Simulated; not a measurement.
## CsSnBr3: response to strain

Start from CsSnBr3 in the cubic perovskite structure (space group Pm-3m, No. 221; a = 5.896 Å). Axes: x, y, z lie along the cube axes.

Strains are applied to the cell and any free atomic positions relax; under biaxial strain the out-of-plane vector relaxes too.

Computed with PBE/PAW, without spin-orbit coupling.

Candidates:
(a) tensor shear ε_xz = +1.52 %
(b) isotropic strain −4.54 %
(c) uniaxial strain ε_xx = +3.76 %
(d) biaxial strain −3.18 %, plane normal [110], relaxed out of plane
(e) uniaxial strain ε_xx = −1.06 %

Before the change:

The band gap is 0.65 eV.

Task: Order them by band gap, highest first.

Result: (c) uniaxial strain ε_xx = +3.76 % (0.68 eV), (a) tensor shear ε_xz = +1.52 % (0.61 eV), (e) uniaxial strain ε_xx = −1.06 % (0.57 eV), (d) biaxial strain −3.18 %, plane normal [110], relaxed out of plane (0.31 eV), (b) isotropic strain −4.54 % (zero)

The mesh was chosen for an insulator and is coarse for the gapless case. Whether these cells are dynamically stable was not tested. The final runs are not spin-polarised. Many cubic perovskites are stable only at high temperature; tilts and polar distortions were not tested. The zero or small gap of CsSnBr3 under isotropic strain −4.54 % can change with the level of theory.
